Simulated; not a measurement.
**TlI, response to strain**

The reference is TlI in the CsCl type structure (space group Pm-3m, No. 221; a = 4.245 Å; a model cell). Axes: x, y, z lie along the cube axes.

Strains are applied to the cell and any free atomic positions relax; under biaxial strain the out-of-plane vector relaxes too.

Level of theory: r2SCAN (PAW, without spin-orbit coupling).

Notes on the quantities. pressure: mean of the normal stresses, compression positive; energy relative to the base: free energy F.

| variant | space group | pressure | band gap | gap character | energy relative to the base |
|---|---|---|---|---|---|
| base | Pm-3m (No. 221) | -0.01 GPa | 2.08 eV | indirect, Γ–R (35 % along) → R | 0 meV/atom |
| biaxial strain +1.04 %, plane normal [001], relaxed out of plane | P4/mmm (No. 123) | ___ | ___ | indirect, k = (0.125, 1/4, 0.125) in the run's primitive reciprocal basis → A | ___ |
| biaxial strain −2.70 %, plane normal [110], relaxed out of plane | Cmmm (No. 65) | 0.71 GPa | 1.86 eV | indirect, k = (0.125, 3/8, 0.125) in the run's primitive reciprocal basis → T | +6.3 meV/atom |
| biaxial strain −0.75 %, plane normal [110], relaxed out of plane | Cmmm (No. 65) | 0.17 GPa | 2.05 eV | indirect, k = (0.125, 3/8, 0.125) in the run's primitive reciprocal basis → T | +0.4 meV/atom |
| biaxial strain +1.22 %, plane normal [111], relaxed out of plane | R-3m (No. 166) | -0.22 GPa | 2.05 eV | indirect, P₂–Γ (62 % along) → T | +1.0 meV/atom |
| isotropic strain −3.75 % | Pm-3m (No. 221) | 3.06 GPa | 1.62 eV | indirect, X → R | +35 meV/atom |
| isotropic strain +1.21 % | Pm-3m (No. 221) | -0.66 GPa | 2.19 eV | indirect, Γ–R (35 % along) → R | +3.0 meV/atom |
| isotropic strain +2.16 % | Pm-3m (No. 221) | -1.10 GPa | 2.27 eV | – | +9.3 meV/atom |
| uniaxial strain ε_zz = −0.41 % | P4/mmm (No. 123) | 0.08 GPa | 2.09 eV | indirect, k = (0.125, 1/4, 0.125) in the run's primitive reciprocal basis → A | +0.1 meV/atom |
| tensor shear ε_xy = +3.19 % | Cmmm (No. 65) | 0.11 GPa | 1.91 eV | indirect, k = (0.125, -1/4, 0.125) in the run's primitive reciprocal basis → T | +3.2 meV/atom |

### Question
Some entries are withheld; estimate them.

### Answer

- biaxial strain +1.04 %, plane normal [001], relaxed out of plane, pressure: -0.28 GPa
- biaxial strain +1.04 %, plane normal [001], relaxed out of plane, band gap: 2.10 eV
- biaxial strain +1.04 %, plane normal [001], relaxed out of plane, energy relative to the base: +1.1 meV/atom

Spin-orbit coupling, missing from the scalar runs, can matter with I and Tl. Stability against distortions was not tested. k-point labels follow each cell's own Brillouin zone.
